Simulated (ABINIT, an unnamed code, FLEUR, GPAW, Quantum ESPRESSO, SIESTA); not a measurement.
One structure in several programs: Lu (P-1, 2 atoms in the cell)

Self-consistent single point.

```xyz
2
Lattice="3.5181 0.0000 0.0000 -1.7590 3.0467 0.0000 0.0000 0.0000 5.4461" Properties=species:S:1:pos:R:3 pbc="T T T"
Lu     0.0022     2.0279     1.3700
Lu     1.7569     1.0188     4.0760
```

Shared settings, as the unnamed code writes them: kpoints.mp_grid.grid = 6 6 4; scf.occupations.method = fermi_dirac; scf.occupations.width = 0.1 eV. Potentials and cutoffs stand in the table.

| code | model | pressure (GPa) | largest force (eV/Å) | cutoff |
|---|---|---|---|---|
| SIESTA | GGA PBE, numerical atomic orbitals DZP, PseudoDojo PBE standard norm-conserving potentials (rewritten from UPF to PSML) | 0.75 | 0.073 | grid 400 Ry |
| Quantum ESPRESSO | PBE, PSlibrary PAW (PBE) pseudopotentials | 0.09 | 0.084 | 50 Ry |
| FLEUR | PBE, all-electron FLAPW (FLEUR), scalar-relativistic valence | – | 0.085 | Kmax 3.8 1/bohr |
| GPAW | PBE, GPAW PAW datasets PBE (gpaw-data 1.0.1) | -0.05 | 0.086 | 850 eV |
| ABINIT | PBE, PAW (JTH v2.0 PBE PAW) | -0.72 | 0.088 | 24 Ha |
| unnamed code | PBE, default PAW files | -0.19 | 0.084 | default |

A dash marks a value that a program does not give, or that is left out as unsure.

On the unnamed code's run: spin-orbit coupling is off.

The spread over the programs that give each value: pressure within 1.47 GPa; largest force within 0.015 eV/Å.

SIESTA uses small atom-centred bases, whose incompleteness enters pressures, forces and empty levels differently from a plane-wave cutoff. FLEUR treats all electrons, but the usual bases taken here (sphere radii, linearisation, local orbitals, empty states) were not tested for convergence, so the values are no reference for the others. The unnamed code's pressure is given at a fixed set of plane waves, as the other plane-wave codes print theirs; with its correction for the finite basis it is -0.15 GPa.

On the base mesh (7 7 4) the same programs gave: the unnamed code pressure -0.15 GPa; Quantum ESPRESSO pressure 0.11 GPa; ABINIT pressure -0.69 GPa; GPAW pressure 0.01 GPa; SIESTA pressure 0.73 GPa.

The starting cell comes from a database of computed structures (which also holds hypothetical and non-ambient phases and stackings), without a prior relaxation at this level. Its atoms were displaced at random from the sites of space group no. 194.

Left out of this page: CP2K (on another mesh); Elk (not drawn, or without a comparable value).

Keys are those of the unnamed code.
